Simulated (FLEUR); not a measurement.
A self-consistent single point of FeAl (Pm-3m, 2 atoms in the cell) with FLEUR.

Computed with PBE, all-electron FLAPW (FLEUR), scalar-relativistic valence.

The change in words: lattice scaled by 0.98. Reference geometry:
```
FeAl
1.0
    2.91000     0.00000     0.00000
    0.00000     2.91000     0.00000
    0.00000     0.00000     2.91000
Al Fe
1 1
Direct
  0.50000   0.50000   0.50000
  0.00000   0.00000   0.00000
```

Reference input (self-consistent single point, DFT, PBE, all-electron FLAPW (FLEUR), scalar-relativistic valence): Kmax = 4.6 1/bohr; GmaxXC = 13.8 1/bohr; xcFunctional = pbe; jspins = 1; l_soc = F; mode = hist; fermiSmearingEnergy = 0.00367493 Htr; mesh (inpgen div1-3) = 11 11 11; inpgen gamma flag = false; Gmax = 13.8 1/bohr; numbands = 0; maxIterBroyd = 40. This run's input differs from it in these lines:

```diff
@@ -3,5 +3,5 @@
 &input film=f /
-5.4991030227 0.0000000000 0.0000000000
-0.0000000000 5.4991030227 0.0000000000
-0.0000000000 0.0000000000 5.4991030227
+5.3891209622 0.0000000000 0.0000000000
+0.0000000000 5.3891209622 0.0000000000
+0.0000000000 0.0000000000 5.3891209622
 1.0
@@ -43,5 +43,5 @@
          <bravaisMatrix>
-            <row-1>    5.4991030227000000     0.0000000000000000     0.0000000000000000</row-1>
-            <row-2>    0.0000000000000000     5.4991030227000000     0.0000000000000000</row-2>
-            <row-3>    0.0000000000000000     0.0000000000000000     5.4991030227000000</row-3>
+            <row-1>    5.3891209621999998     0.0000000000000000     0.0000000000000000</row-1>
+            <row-2>    0.0000000000000000     5.3891209621999998     0.0000000000000000</row-2>
+            <row-3>    0.0000000000000000     0.0000000000000000     5.3891209621999998</row-3>
          </bravaisMatrix>
```

Output (repeated stretches shortened):

```
 Iteration:     1   Distance:      13.67334665 me/bohr^3
 Iteration:     2   Distance:      12.30723941 me/bohr^3
 Iteration:     3   Distance:      10.57384111 me/bohr^3
 Iteration:     4   Distance:       2.51179318 me/bohr^3
 Iteration:     5   Distance:       2.21344755 me/bohr^3
   [... 6 lines left out ...]
 Iteration:    12   Distance:       0.00055017 me/bohr^3
 Iteration:    13   Distance:       0.00001667 me/bohr^3
 Iteration:    14   Distance:       0.00003223 me/bohr^3
 Iteration:    15   Distance:       0.00000041 me/bohr^3
 Run finished successfully
 Stop message:
   Structural relaxation: Done

[file out, last iteration]
             iter=     16
[...]
          total density-effective poten   -2.3951609603E+03
          total charge density-energy d   -7.4666173242E+01
 Updated energy parameters for spin:           1
[...]
 fermi energy and band-weighting factors:

[...]
FERMIE:
          first approx. to ef    (T=0)  :   0.384833 htr   (energy of the highest occ. eigenvalue)
          number of occ. states  (T=0)  :        522
          first approx. to seigv (T=0)  : -11.515803 htr
          sum of weights of occ. states :   9.503381
          sum of semicore charge        :   0.000000 e
FERHIS:  Fermi-Energy by histogram:
          bandgap                     :   0.000689 htr
   [... lines left out ...]
          charge neutrality (T=0)     :   0.006762    (zero if the highest occ. eigenvalue is "entirely" occupied)
     EF_NEWTON:  Adjust Fermi-Energy by Newton-Method.
 Direct bandgap for spin            1 :    1.9342646618971671E-003  Htr
 ---->    free energy=                     -1515.6499557422 htr
   [... lines left out ...]
      extrapolation for T->0
 ---->    total electron energy=           -1515.6482610299 htr
 ***** TOTAL FORCES ON ATOMS *****
 TOTAL FORCE FOR ATOM TYPE=  1  X=  2.695   Y=  2.695   Z=  2.695
                       FX_TOT= 0.000000 FY_TOT= 0.000000 FZ_TOT= 0.000000
 TOTAL FORCE FOR ATOM TYPE=  2  X=  0.000   Y=  0.000   Z=  0.000
                       FX_TOT= 0.000000 FY_TOT= 0.000000 FZ_TOT= 0.000000
 Structural relaxation: Done
```

The run converged in 15 iterations. FLEUR gives forces in its relaxation mode, with a further iteration, so its stop message speaks of a relaxation. Against the reference run the free energy drops by 4.2 meV/atom.

The starting cell has typed, rounded lattice constants, without a prior relaxation at this level. For this run, on top of that: lattice scaled by 0.98. Spin polarisation is off, so both runs describe non-magnetic FeAl, whereas PBE's ground state of this phase is ferromagnetic; the small energy change says nothing about the ferromagnetic state. Values depend on the basis (sphere radii, cutoffs, local orbitals), which need not be converged. FLEUR also warns that up to 0.04 electrons of a core leak out of its sphere, which can shift energy differences between volumes by more than the small change found here. That change is therefore no reliable measure of how the energy depends on volume. The log's line on a gap gives a spacing of levels on this mesh, which the program prints for metals too.

Cost on one core of a shared machine: roughly 70 s.
